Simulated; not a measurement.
Au, response to strain

Take Au in the fcc (Cu type) structure (space group Fm-3m, No. 225; a = 4.158 Å; relaxed with 0.1 eV smearing) as the base. Axes: x, y, z lie along the cube axes.

Strains are applied to the cell and any free atomic positions relax.

Method: PBE, PAW, cutoff 420 eV, no SOC.

Notes on the quantities. energy relative to the base: free energy F; pressure: mean of the normal stresses, compression positive.

```tsv
case	shortest interatomic distance	energy relative to the base	pressure
base	2.940 Å	0 meV/atom	0.0 GPa
uniaxial strain ε_zz = −3.00 %	(withheld)	(withheld)	(withheld)
uniaxial strain ε_zz = −2.50 %	2.904 Å	+5.6 meV/atom	3.8 GPa
uniaxial strain ε_zz = −2.00 %	2.911 Å	+3.5 meV/atom	3.0 GPa
uniaxial strain ε_zz = −1.00 %	2.925 Å	+0.9 meV/atom	1.4 GPa
uniaxial strain ε_zz = +0.50 %	2.940 Å	+0.2 meV/atom	-0.7 GPa
uniaxial strain ε_zz = +1.00 %	2.940 Å	+0.8 meV/atom	-1.3 GPa
uniaxial strain ε_zz = +1.50 %	2.940 Å	+1.8 meV/atom	-2.0 GPa
uniaxial strain ε_zz = +2.00 %	2.940 Å	+3.2 meV/atom	-2.6 GPa
uniaxial strain ε_zz = +2.50 %	2.940 Å	+5.0 meV/atom	-3.2 GPa
```

Question: Complete the table.

Answer: 
- uniaxial strain ε_zz = −3.00 %, shortest interatomic distance: 2.896 Å
- uniaxial strain ε_zz = −3.00 %, energy relative to the base: +8.2 meV/atom
- uniaxial strain ε_zz = −3.00 %, pressure: 4.7 GPa

Whether these cells are dynamically stable was not tested.
